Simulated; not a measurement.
For rock-salt AgI (model structure), LDA (PAW) gives:

```
Property                                Result
------------------------------  --------------
equilibrium lattice constant a         5.899 Å
enthalpy of formation           -0.112 eV/atom
```

**Question.** What does PBEsol (PAW) give for the same quantities?

**Answer.** 
- lattice constant a: 5.985 Å (goes up by 1.5 %)
- formation enthalpy: -0.142 eV/atom (moves by -0.030 eV/atom)

Changes are worked out from the printed values.

Unless a cell is named, each level is at its own relaxed cell (LDA 25.66, PBEsol 26.80 Å³/atom).

Levels without +SOC leave out spin–orbit coupling, which shifts energies and cells of such heavy elements.

The program's density-functional and Hartree–Fock values are scalar-relativistic unless marked +SOC, with PAW data made under PBE.

A model structure was made by putting elements into a prototype or built by hand; it is no filed structure, need not be a known phase, and can be a saddle point held by its symmetry.
